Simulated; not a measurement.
The parent structure is CaCl2 (space group Pnnm, No. 58; a = 6.1968 Å, b = 6.4202 Å, c = 4.1255 Å).

Now apply this change: a hydrostatic pressure of 5 GPa.

Levels (PAW): PBEsol (420 eV, no SOC); HSE06 (420 eV, scalar-relativistic without spin-orbit coupling).

The geometry is relaxed with PBEsol.

| Item | Value |
|---|---|
| PBEsol lowest conduction level above the VBM at special points | Γ 5.14 eV; T 5.40 eV; S 5.54 eV |

With HSE06 at the same geometry, the lowest conduction level above the VBM at special points becomes Γ 6.80 eV; T 7.11 eV; S 7.28 eV (PBEsol: Γ 5.14 eV; T 5.40 eV; S 5.54 eV).

Single points use the geometry relaxed with PBEsol. The levels and masses belong to the bands next to the band gap. Load acts through the strain it causes; cell and atoms are relaxed under it. Whether these cells are dynamically stable was not tested. No other phases were tried under pressure.
